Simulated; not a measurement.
The parent structure is WS2 in the 2H-MoS2 type structure (space group P6_3/mmc, No. 194; a = 3.1700 Å, c = 12.4918 Å; layered, stacked along the Cartesian z axis).

Structures relaxed with r2SCAN+rVV10, PAW, 500 eV (scalar-relativistic without spin-orbit coupling).

Base:

Simulated powder pattern, Cu Kα, λ = 1.54184 Å (kinematic, ideal powder, no thermal factors, no anomalous dispersion; the 8 strongest lines at most, above 2 %, up to 2θ = 90°):

```tsv
2θ (°)	I/Imax (%)	hkl
14.18	100	(002)
32.62	20	(100)
33.42	33	(101)
35.73	17	(102)
39.31	61	(103)
49.32	31	(105)
58.21	15	(110)
60.24	15	(112)
```

It is then changed as follows: a fraction x = 0.25 of the W sites is given to Re, ordered in a cell of 12 atoms (starting symmetry Pmm2) and fully relaxed.

Starting cell:

```yaml
crystal:
  lattice:
    - [-3.17056, 0.00000, 0.00000]
    - [0.00000, -5.49157, 0.00000]
    - [0.00000, 0.00000, 12.49413]
  atoms:
    - { symbol: Re, position: [0.00000, 0.66667, 0.25000] }
    - { symbol: W, position: [0.50000, 0.16667, 0.25000] }
    - { symbol: W, position: [0.50000, 0.83333, 0.75000] }
    - { symbol: W, position: [0.00000, 0.33333, 0.75000] }
    - { symbol: S, position: [0.00000, 0.66667, 0.62490] }
    - { symbol: S, position: [0.50000, 0.16667, 0.62490] }
    - { symbol: S, position: [0.50000, 0.83333, 0.12490] }
    - { symbol: S, position: [0.00000, 0.33333, 0.12490] }
    - { symbol: S, position: [0.50000, 0.83333, 0.37510] }
    - { symbol: S, position: [0.00000, 0.33333, 0.37510] }
    - { symbol: S, position: [0.00000, 0.66667, 0.87510] }
    - { symbol: S, position: [0.50000, 0.16667, 0.87510] }
```

After the change:

Simulated powder pattern, Cu Kα, λ = 1.54184 Å (kinematic, ideal powder, no thermal factors, no anomalous dispersion; the 8 strongest lines at most, above 2 %, up to 2θ = 90°):

```
2θ (°)  I/Imax (%)    hkl
------  ----------  -----
14.23          100  (020)
32.64           13  (101)
33.41           11  (012)
33.44           22  (111)
35.77           11  (121)
39.34           20  (032)
39.37           40  (131)
49.43           21  (151)
```

The indices refer to each structure's own conventional cell; one index is shown for lines that coincide. The space group is now Pmm2 (No. 25).

Each cell is one ordered arrangement of few atoms, which overstates ordering effects compared with a random alloy. No phonon test of stability was made. The final runs are not spin-polarised. An odd electron count without spin: ReW3S8.
